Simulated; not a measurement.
Take KF in the rock salt structure (space group Fm-3m, No. 225; a = 5.3068 Å) as the base. Axes: x, y, z lie along the cube axes.

All numbers come from PBEsol (plane waves to 420 eV, PAW, without spin-orbit coupling).

Before the change:

* **Band gap**: 6.15 eV

It is then changed as follows: uniaxial strain ε_zz = −1.00 %, all other strain components held at zero, atoms relaxed at fixed cell.

Problem. What happens to the stress, band gap and energy relative to the base?

Solution. The stress (xx, yy, zz, yz, xz, xy; compression positive) comes out as (0.14, 0.14, 0.74, 0.00, 0.00, 0.00) GPa; the band gap grows by 0.04 eV (6.15 eV → 6.19 eV); the energy rises by 0.4 meV/atom.

No phonon test of stability was made.

The program is a code for electronic structure.
